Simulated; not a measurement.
Results of G0W0@PBEsol (hard PAW, contour deformation) for SnSe (Cmcm, No. 63, 4 atoms in the cell; start COD 9008296; the formula has other measured phases).

The same calculation (at the measured cell, 27.230 Å³/atom) with different numerical settings; throughout: k mesh 2×2×2:

| run | response cutoff (eV) | empty bands | quasiparticle gap on the mesh (eV) | quasiparticle gap at Γ (eV) | rough time |
|---|---|---|---|---|---|
| 1 | 100 | 454 | 0.738 | 4.258 | 2 core-min |
| 2 | 150 | 835 | 0.810 | 4.359 | 10 core-min |
| 3 | 200 | 1285 | 0.846 | 4.399 | 20 core-min |
| 4 | 250 | 1796 | ___ | ___ | 60 core-min |

Complete the blanks.


- 4, quasiparticle gap on the mesh (eV): 0.865
- 4, quasiparticle gap at Γ (eV): 4.421

In the column quasiparticle gap at Γ (eV) the first row differs from the last by -0.163 and the next to last by -0.022.

The last row is no converged limit: other settings stay fixed.

Spin–orbit coupling is not included.

Note: filled d or f shells below the valence bands can shift G0W0 gaps through exchange with them, which wasn't tested here.
